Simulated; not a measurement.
Base system: VN in the rock salt structure (space group Fm-3m, No. 225; a = 4.1163 Å; ferromagnetic; relaxed with 0.1 eV smearing). Axes: x, y, z lie along the cube axes.

The values are results of r2SCAN (PAW; 500 eV plane waves; without spin-orbit coupling), not measurements.

Before the change:

```
Quantity                    Result
-------------------  -------------
Largest site moment        0.65 μB
Magnetic state       ferromagnetic
```

It is then changed as follows: the cell is stretched by 3.99 % along x with no lateral relaxation, atoms relaxed at fixed cell.

### Question
How does this affect the energy relative to the base, stress, largest site moment and magnetic state?

### Answer
The energy increases by 15 meV/atom; the stress (xx, yy, zz, yz, xz, xy; compression positive) amounts to (-12.2, -2.1, -2.1, 0.0, 0.0, 0.0) GPa; the largest site moment rises by 0.367 μB (0.65 μB → 1.01 μB); the magnetic state stays ferromagnetic.

The magnetic state is the one reached from the starting moments; the real material's order can differ, and small cells can't hold many antiferromagnetic ones. The cells carry an imposed strain or load. Whether these cells are dynamically stable was not tested. Starting moments died away, wholly or in part, for the base; another magnetic solution may exist.
